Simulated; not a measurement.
Worked example: self-consistent single point of LuNi₂Ge₂ (I4/mmm, 5 atoms in the cell) in the unnamed code.

Level of theory: PBEsol, PAW files made with PBE (plane waves; the unnamed code).

```
CELL_PARAMETERS angstrom
     -2.02102     2.02102     4.90367
      2.02102    -2.02102     4.90367
      2.02102     2.02102    -4.90367
ATOMIC_POSITIONS crystal
  Lu 0.00000 0.00000 0.00000
  Ni 0.25000 0.75000 0.50000
  Ni 0.75000 0.25000 0.50000
  Ge 0.62709 0.62709 0.00000
  Ge 0.37291 0.37291 0.00000
```

Reference input (self-consistent single point, DFT, LDA (PW92), plane waves, PAW files made with PBE): kpoints.mp_grid.grid = 7 7 7; hamiltonian.xc = lda; hamiltonian.pseudopotentials = {kind: paw} (the program's default PAW files); scf.occupations.method = fermi_dirac; scf.occupations.width = 0.1 eV. This run's input differs from it in these lines:

Unnamed-code input:
```diff
@@ -14,3 +14,3 @@
 hamiltonian:
-  xc: lda
+  xc: pbesol
   pseudopotentials: { paw: { folder: ./paw }, kind: paw }
```

Output (repeated stretches shortened):

```
SCF iter   1: F=—  HF=-34733.588599 eV  |F-HF|=—  |Δ(HF+E_count)|=         —  Δρ=5.57e-2  dr2=3.16e0  ethr=3.10e-3  ⟨swp⟩=5.7  Hψ=9441  notcnv=0  defer=1
all-band conjugate gradients solve this SCF's bands
preconditioner: auto → Kerker (q_TF=auto, 2.777 Å⁻¹)
SCF iter   2: F=—  HF=-34732.878443 eV  |F-HF|=—  |Δ(HF+E_count)|=   7.10e-1  Δρ=2.83e-2  dr2=9.55e-1  ethr=3.10e-3  ⟨swp⟩=3.8  Hψ=4758  notcnv=0  defer=62
   [... lines left out ...]
SCF iter  10: F=—  HF=-34732.469862 eV  |F-HF|=—  |Δ(HF+E_count)|=   1.49e-7  Δρ=5.29e-5  dr2=1.80e-6  ethr=1.47e-9  ⟨swp⟩=2.6  Hψ=4791  notcnv=0  defer=64
SCF iter  11: F=—  HF=-34732.469862 eV  |F-HF|=—  |Δ(HF+E_count)|=   1.43e-7  Δρ=5.86e-6  dr2=4.10e-8  ethr=1.12e-10  ⟨swp⟩=13.8  Hψ=15774  notcnv=0
SCF iter  12: F=—  HF=-34732.469862 eV  |F-HF|=—  |Δ(HF+E_count)|=   1.10e-8  Δρ=5.41e-6  dr2=1.96e-8  ethr=4.61e-11  ⟨swp⟩=6.3  Hψ=10227  notcnv=0
SCF iter  13: F=-34732.469862 eV  HF=-34732.469862 eV  |F-HF|=4.13e-9  |Δ(HF+E_count)|=   4.03e-8  Δρ=1.53e-6  dr2=2.65e-9  ethr=2.20e-11  ⟨swp⟩=5.8  Hψ=9078  notcnv=0
SCF 1 converged in 13 iterations: F = -34732.469862 eV  dr2 = 2.65e-9
Free energy (F): -34732.469862 eV
Internal energy: -34732.364233 eV  (E = F + TS)
E sigma→0 (E₀):  -34732.417048 eV
Entropy (-TS):   -0.105628 eV (-21.126 meV/atom)
Fermi energy:    15.020503 eV
--- Forces (eV/Å), atoms counted from 1 ---
  atom   1  Lu     0.00000000     0.00000000     0.00000000
  atom   2  Ni     0.00000000    -0.00000000     0.00000000
  atom   3  Ni    -0.00000000    -0.00000000     0.00000000
  atom   4  Ge     0.00000000    -0.00000000     0.17153333
  atom   5  Ge     0.00000000    -0.00000000    -0.17153333
--- Stress (GPa, compression-positive) ---
       -6.811123       0.000000       0.000000
        0.000000      -6.811123       0.000000
       -0.000000       0.000000      -5.935917
  P = ⅓ Tr σ = -6.5194 GPa (-65.194 kbar)
  The stress holds the Pulay correction. Without it, at fixed plane waves, as pw.x and ABINIT print it: P = -6.5874 GPa
```

The run converged in 13 iterations. Against the reference run the pressure goes from -10.65 to -6.52 GPa and the largest force goes from 0.318 to 0.172 eV/Å.

The starting cell comes from a database of computed structures (which also holds hypothetical and non-ambient phases and stackings), without a prior relaxation at this level. Its lattice was rescaled by a random factor within 2.5 % of one. Spin polarisation is off. With a pressure of about -7 GPa the cell is away from its equilibrium volume at this level. The unnamed code's pressure includes its estimate of the finite-basis (Pulay) stress.
